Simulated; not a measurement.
The starting structures come from a database of crystals and need not be the phases stable at ambient conditions.

 Where the default PAW files enter, the runs use the earlier of the program's two default sets.

**Evanescent states of Ba₂ZrS₄ (I4/mmm, not sure to be the ambient phase, 7 atoms a cell, 28.2 Å³ an atom) along the normal of (101)**

The numbers are results of r2SCAN (plane waves, PAW), not measurements.

The gap is the functional's own, uncorrected, and κ follows it; spin-orbit coupling is left out. Mid-gap values are interpolated between the computed energies.

Energies count from the valence-band top; κ is the least over a 6×4 mesh across the current.

```csv
E (eV),κ (1/Å),where
0.03,0.101,off Γ
0.09,0.125,Γ
0.15,0.135,Γ
0.21,0.144,Γ
0.27,0.151,Γ
0.33,0.153,off Γ
0.39,0.149,off Γ
0.45,0.144,off Γ
0.51,0.138,Γ
0.57,0.130,Γ
0.63,0.121,Γ
0.69,0.110,Γ
0.75,0.098,Γ
0.81,0.082,Γ
0.87,0.061,Γ
0.93,0.022,Γ
```

**Question.** How thick must the barrier be to attenuate the transmission by 10^8 when the electrodes' Fermi level lies at 0.81 eV, and what attenuation does that film give at 0.51 eV?

**Answer.** d = 8 ln 10 / (2 × 0.082) = 112.3 Å. At 0.51 eV it gives 8 × 0.138/0.082 = 13.5 decades.
